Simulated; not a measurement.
Base system: Ag2O (space group Pn-3m, No. 224; a = 4.812 Å).

(Cell as relaxed with PBE.)

Levels (PAW): PBE (420 eV, without spin-orbit coupling); PBEsol (420 eV, scalar-relativistic without spin-orbit coupling).

Each level relaxes its own structure.

```csv
quantity,PBE,PBEsol
volume per atom,18.58 Å³,17.38 Å³
lattice parameter a,4.812 Å,4.707 Å
band gap,zero,zero
```

PBE's volume per atom lies 1.20 Å³ above PBEsol's (6.9 %); PBE's lattice parameter a lies 0.1057 Å above PBEsol's (2.2 %); the two agree on the band gap. Neither level is exact; PBEsol is the comparison here, not a measurement.

Stability against distortions was not tested. No Hubbard U is applied. All final runs are without spin polarisation. Real Ag2O is a semiconductor with a filled Ag 4d shell, so the zero gap is an error of both functionals, not a property of the material.
